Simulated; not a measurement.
# ZrO2 (model structure, started from the polar ZrO2 type, Pca2₁, No. 29, 12 atoms in the cell)

Level of theory: r²SCAN+rVV10 (PAW).

Run with plane-wave cutoff 560 eV, 6×8×8 k mesh (along the axes of the cell as run), Fermi–Dirac smearing 0.01 eV, scalar-relativistic PAW data made under PBE.

Cell (relaxed at this level):

```xyz
12
Lattice="5.2720 0.0000 0.0000 0.0000 5.0606 0.0000 0.0000 0.0000 5.0833" Properties=species:S:1:pos:R:3 pbc="T T T"
Zr     0.1621     1.3512     1.2578
Zr     5.1099     3.7094     3.7994
Zr     2.7981     3.7094     1.2578
Zr     2.4739     1.3512     3.7994
O      1.9384     0.3557     0.5579
O      3.3336     4.7049     3.0995
O      4.5744     4.7049     0.5579
O      0.6976     0.3557     3.0995
O      1.2217     2.7231    -0.0060
O      4.0503     2.3375     2.5356
O      3.8577     2.3375    -0.0060
O      1.4143     2.7231     2.5356
```

```yaml
band_gap: 4.40 eV (on the SCF k mesh)
"Γ–Γ gap": 4.94 eV
```

Spin–orbit coupling is not included.

Computed values are for the static lattice.

A model structure was made by putting elements into a prototype or built by hand; here it ended with the formula and space group of a phase in our tables.
